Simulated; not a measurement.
PBE against PBEsol: HfN, biaxial strain +1.55 %, plane normal [001], relaxed out of plane

Take HfN in the rock salt structure (space group Fm-3m, No. 225; a = 4.548 Å; relaxed with 0.1 eV smearing) as the base. Axes: x, y, z lie along the cube axes.

(Cell as relaxed with PBE.)

Levels (PAW): PBE (420 eV, spin-orbit coupling left out); PBEsol (420 eV, scalar-relativistic without spin-orbit coupling).

Each level relaxes its own structure.

```json
[
 {"base": "volume per atom", "PBE": "11.76 Å³", "PBEsol": "11.40 Å³"},
 {"base": "lattice parameter a", "PBE": "4.548 Å", "PBEsol": "4.502 Å"},
 {"base": "band gap", "PBE": "zero", "PBEsol": "zero"}
]
```

The change: tensile biaxial strain of 1.55 % in the plane normal to [001], as in epitaxy on a mismatched substrate; the out-of-plane cell vector and the atoms relax.

| quantity | PBE | PBEsol |
|---|---|---|
| out-of-plane strain | -0.58 % | ___ |
| energy relative to the base (free energy F) | +11 meV/atom | ___ |
| shortest interatomic distance | 2.261 Å | ___ |
| mean in-plane stress (compression positive) | -8.9 GPa | ___ |

**Question.** Predict the PBEsol column.

**Answer.** 
- out-of-plane strain, PBEsol: -0.53 %
- energy relative to the base (free energy F), PBEsol: +11 meV/atom
- shortest interatomic distance, PBEsol: 2.239 Å
- mean in-plane stress (compression positive), PBEsol: -9.9 GPa

PBE's out-of-plane strain lies 0.05 % below PBEsol's; PBE's shortest interatomic distance lies 0.022 Å above PBEsol's (1.0 %); PBE's in-plane stress lies 0.91 GPa above PBEsol's; the two agree on the energy relative to the base. Neither level is exact; PBEsol is the comparison here, not a measurement.

Whether these cells are dynamically stable was not tested. All final runs are without spin polarisation. An odd electron count without spin: HfN.
